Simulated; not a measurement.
Take InP in the zinc blende structure (space group F-43m, No. 216; a = 5.960 Å) as the base. Axes: x, y, z lie along the cube axes.

The values are results of PBE (PAW, scalar-relativistic without spin-orbit coupling), not measurements.

For the base:

- Band gap = 0.44 eV

It is then changed as follows: the cell is stretched by 0.50 % along z with no lateral relaxation; the atoms relax in the strained cell.

Q: Estimate the effect on the band gap.

A: The band gap drops by 0.03 eV (0.44 eV → 0.41 eV).

Q: What happens to the stress?

A: The stress (xx, yy, zz, yz, xz, xy; compression positive) is (-0.23, -0.23, -0.43, 0.00, 0.00, 0.00) GPa.

Gaps are read on the SCF mesh and a high-symmetry path. No phonon test of stability was made.
